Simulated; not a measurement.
**AlAs, response to strain**

The reference is AlAs in the zinc blende structure (space group F-43m, No. 216; a = 5.728 Å).

Strains are applied to the cell and any free atomic positions relax.

Level of theory: PBE/PAW, no spin-orbit coupling, earlier PAW set.

```json
[
 {"isotropic strain (%)": "-5.08", "pressure (GPa)": "14.6"},
 {"isotropic strain (%)": "-4.93", "pressure (GPa)": "14.1"},
 {"isotropic strain (%)": "0", "pressure (GPa)": "0.0"},
 {"isotropic strain (%)": "1.63", "pressure (GPa)": "?"},
 {"isotropic strain (%)": "1.67", "pressure (GPa)": "-3.0"},
 {"isotropic strain (%)": "3.11", "pressure (GPa)": "-5.0"}
]
```

**Question.** Fit P = P₀ − Bδ + Cδ² with δ = (1 + ε)³ − 1 to the rows shown and predict the withheld row.

**Answer.** Least squares on the printed values gives P₀ = 0.0 GPa, B = 71.5 GPa, C = 201 GPa (largest residual 0.1 GPa); this predicts -3.0 GPa, and the run gives -2.9 GPa, in agreement.

Stability against distortions was not tested.
